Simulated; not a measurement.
## Alloy series in AlN

The parent structure is AlN in the wurtzite structure (space group P6_3mc, No. 186).

```
CELL_PARAMETERS angstrom
      3.13030     0.00000     0.00000
     -1.56515     2.71092     0.00000
      0.00000     0.00000     5.01801
ATOMIC_POSITIONS crystal
  Al 0.66667 0.33333 0.00337
  Al 0.33333 0.66667 0.50337
  N  0.66667 0.33333 0.62183
  N  0.33333 0.66667 0.12183
```

The other end (x = 1) is GaN in the wurtzite structure (space group P6_3mc, No. 186): 11.76 Å³/atom, gap 1.71 eV.

Ga replaces a fraction x of Al; each row is one arrangement (x, atoms in the cell, starting space group or random), fully relaxed.

Calculations: PBE, PAW, 420 eV (spin-orbit coupling left out).

Candidates:
(a) x(Ga) = 0.667, 12 atoms, Cm
(b) x(Ga) = 0.333, 12 atoms, R3
(c) x(Ga) = 0.667, 12 atoms, Cmc2_1

Before the change:

The band gap is 4.03 eV.

**Question.** Order them by band gap, highest first.

**Answer.** (b) x(Ga) = 0.333, 12 atoms, R3 (3.17 eV), (c) x(Ga) = 0.667, 12 atoms, Cmc2_1 (2.50 eV), (a) x(Ga) = 0.667, 12 atoms, Cm (2.41 eV)

These are small ordered cells, not random alloys; other orderings at the same x differ. No phonon test of stability was made.
